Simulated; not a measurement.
A structure of monoclinic HfO2 (1 0 0) on wurtzite GaN (1 1 0) (film strained to the substrate, started from cuts of the bulks and a machine-learned relaxation; slabs Ga18N18 and Hf12O24, which can lie off the formulas) off equilibrium:

```yaml
crystal:
  lattice:
    - [5.57312, 0.00064, 0.12721]
    - [0.00012, 5.24304, -0.03320]
    - [1.61498, 0.24072, 29.96286]
  atoms:
    - { symbol: Ga, position: [0.47885, 0.51434, 0.02351] }
    - { symbol: Ga, position: [0.16188, 0.99884, 0.02331] }
    - { symbol: N, position: [0.49275, 0.89322, 0.02110] }
    - { symbol: N, position: [0.15236, 0.36816, 0.01785] }
    - { symbol: Ga, position: [0.96760, 0.49738, 0.07235] }
    - { symbol: Ga, position: [0.63572, 0.00425, 0.07387] }
    - { symbol: N, position: [0.96566, 0.87339, 0.07430] }
    - { symbol: N, position: [0.63406, 0.37942, 0.07419] }
    - { symbol: Ga, position: [0.44514, 0.50161, 0.12822] }
    - { symbol: Ga, position: [0.11346, 0.00002, 0.12806] }
    - { symbol: N, position: [0.44666, 0.87827, 0.12788] }
    - { symbol: N, position: [0.11215, 0.37680, 0.12686] }
    - { symbol: Ga, position: [0.92470, 0.49950, 0.18123] }
    - { symbol: Ga, position: [0.59099, 0.00004, 0.18184] }
    - { symbol: N, position: [0.92456, 0.87658, 0.18153] }
    - { symbol: N, position: [0.59116, 0.37682, 0.18138] }
    - { symbol: Ga, position: [0.40315, 0.49950, 0.23551] }
    - { symbol: Ga, position: [0.06993, 0.99949, 0.23547] }
    - { symbol: N, position: [0.40331, 0.87640, 0.23556] }
    - { symbol: N, position: [0.06989, 0.37637, 0.23487] }
    - { symbol: Ga, position: [0.88183, 0.49879, 0.28919] }
    - { symbol: Ga, position: [0.54835, 0.99900, 0.28975] }
    - { symbol: N, position: [0.88220, 0.87585, 0.28917] }
    - { symbol: N, position: [0.54873, 0.37571, 0.28876] }
    - { symbol: Ga, position: [0.36043, 0.49785, 0.34295] }
    - { symbol: Ga, position: [0.02932, 0.00005, 0.34270] }
    - { symbol: N, position: [0.36195, 0.87472, 0.34350] }
    - { symbol: N, position: [0.02689, 0.37645, 0.34261] }
    - { symbol: Ga, position: [0.83799, 0.50152, 0.39717] }
    - { symbol: Ga, position: [0.50754, 0.99351, 0.39864] }
    - { symbol: N, position: [0.84052, 0.87745, 0.39685] }
    - { symbol: N, position: [0.50767, 0.36959, 0.39554] }
    - { symbol: Ga, position: [0.31523, 0.48152, 0.44914] }
    - { symbol: Ga, position: [0.00165, 0.01677, 0.44616] }
    - { symbol: N, position: [0.32435, 0.85488, 0.45126] }
    - { symbol: N, position: [0.97858, 0.39116, 0.45033] }
    - { symbol: Hf, position: [0.59257, 0.92197, 0.61007] }
    - { symbol: Hf, position: [0.28150, 0.92233, 0.52384] }
    - { symbol: Hf, position: [0.78039, 0.39822, 0.52147] }
    - { symbol: Hf, position: [0.09134, 0.42211, 0.60968] }
    - { symbol: O, position: [0.78646, 0.23200, 0.58323] }
    - { symbol: O, position: [0.07718, 0.59949, 0.54712] }
    - { symbol: O, position: [0.56921, 0.72706, 0.54904] }
    - { symbol: O, position: [0.29700, 0.12632, 0.58137] }
    - { symbol: O, position: [0.79597, 0.65317, 0.63991] }
    - { symbol: O, position: [0.93991, 0.03267, 0.50912] }
    - { symbol: O, position: [0.46635, 0.29604, 0.49562] }
    - { symbol: O, position: [0.29323, 0.69666, 0.63898] }
    - { symbol: Hf, position: [0.52428, 0.90560, 0.78086] }
    - { symbol: Hf, position: [0.17124, 0.92281, 0.69566] }
    - { symbol: Hf, position: [0.67337, 0.41528, 0.69584] }
    - { symbol: Hf, position: [0.02683, 0.43026, 0.78094] }
    - { symbol: O, position: [0.74209, 0.19441, 0.75077] }
    - { symbol: O, position: [0.94511, 0.64949, 0.72636] }
    - { symbol: O, position: [0.44380, 0.68687, 0.72599] }
    - { symbol: O, position: [0.24198, 0.14130, 0.75096] }
    - { symbol: O, position: [0.70145, 0.61369, 0.81220] }
    - { symbol: O, position: [0.98000, 0.20131, 0.66556] }
    - { symbol: O, position: [0.47829, 0.13937, 0.66603] }
    - { symbol: O, position: [0.20293, 0.71979, 0.81267] }
    - { symbol: Hf, position: [0.54621, 0.89579, 0.94611] }
    - { symbol: Hf, position: [0.12992, 0.94648, 0.87077] }
    - { symbol: Hf, position: [0.63270, 0.38927, 0.86984] }
    - { symbol: Hf, position: [0.04371, 0.45624, 0.94832] }
    - { symbol: O, position: [0.82060, 0.13214, 0.91886] }
    - { symbol: O, position: [0.91956, 0.63471, 0.89335] }
    - { symbol: O, position: [0.41896, 0.69594, 0.89584] }
    - { symbol: O, position: [0.32504, 0.20180, 0.91961] }
    - { symbol: O, position: [0.68479, 0.52891, 0.96971] }
    - { symbol: O, position: [0.93699, 0.20045, 0.83579] }
    - { symbol: O, position: [0.43705, 0.13099, 0.83616] }
    - { symbol: O, position: [0.14948, 0.81370, 0.96721] }
```

The numbers are results of PBE (plane waves to 420 eV, PAW), not measurements. Spin–orbit coupling is left out; the runs are not spin-polarised. Its k-point mesh 4×5×1, Fermi–Dirac width 0.05 eV.

### Question
What forces act on the atoms (eV/Å, in the order given), and what is the pressure?

### Answer
```
atom      Fx      Fy      Fz
----  ------  ------  ------
Ga1   -0.005   0.019  -0.008
Ga2    0.020  -0.028  -0.041
N3     0.030   0.033  -0.125
N4    -0.054  -0.055  -0.101
Ga5    0.009   0.027   0.000
Ga6    0.027  -0.025   0.008
N7    -0.008   0.000   0.013
N8     0.012   0.011  -0.015
Ga9    0.000   0.021   0.014
Ga10  -0.001  -0.012  -0.002
N11    0.013  -0.013  -0.017
N12    0.007   0.011  -0.005
Ga13  -0.011   0.017  -0.024
Ga14   0.010   0.002  -0.016
N15    0.008  -0.004   0.024
N16    0.001  -0.003   0.035
Ga17  -0.007   0.012  -0.052
Ga18   0.010   0.006  -0.045
N19    0.009  -0.002   0.041
N20   -0.005  -0.002   0.050
Ga21  -0.008   0.005  -0.086
Ga22   0.008   0.007  -0.069
N23    0.003  -0.005   0.066
N24   -0.002  -0.003   0.074
Ga25  -0.009   0.005  -0.099
Ga26  -0.003   0.009  -0.088
N27    0.000   0.002   0.083
N28   -0.009   0.002   0.086
Ga29   0.029  -0.021  -0.078
Ga30   0.003   0.011  -0.105
N31   -0.028  -0.010   0.045
N32   -0.012  -0.019   0.098
Ga33   0.001   0.064  -0.083
Ga34  -0.003  -0.011  -0.113
N35   -0.026  -0.030   0.050
N36   -0.037  -0.006   0.027
Hf37   0.032  -0.009   0.019
Hf38  -0.002   0.035  -0.138
Hf39   0.053   0.039  -0.076
Hf40  -0.038  -0.009  -0.050
O41    0.023   0.018   0.043
O42   -0.077  -0.045   0.038
O43   -0.004  -0.026   0.015
O44   -0.014   0.022   0.080
O45   -0.004  -0.041   0.000
O46   -0.060  -0.053   0.124
O47   -0.033  -0.027   0.078
O48   -0.033  -0.003   0.003
Hf49   0.021  -0.009   0.003
Hf50   0.026   0.010   0.101
Hf51   0.020   0.031   0.077
Hf52   0.001   0.007   0.024
O53    0.021  -0.011  -0.043
O54   -0.045   0.029  -0.067
O55   -0.021  -0.027  -0.048
O56    0.009   0.001  -0.045
O57    0.001   0.012  -0.053
O58    0.001   0.003  -0.012
O59    0.037   0.020   0.001
O60    0.021  -0.001  -0.027
Hf61   0.097  -0.104   0.201
Hf62   0.046  -0.074   0.155
Hf63   0.057   0.059   0.166
Hf64   0.095   0.051   0.169
O65   -0.062   0.004  -0.008
O66   -0.089   0.057  -0.030
O67   -0.064  -0.051  -0.054
O68   -0.080   0.050  -0.074
O69   -0.018   0.054  -0.004
O70    0.060  -0.007  -0.064
O71    0.050  -0.003  -0.065
O72    0.005  -0.016   0.020
```

Pressure: -1.39 GPa.
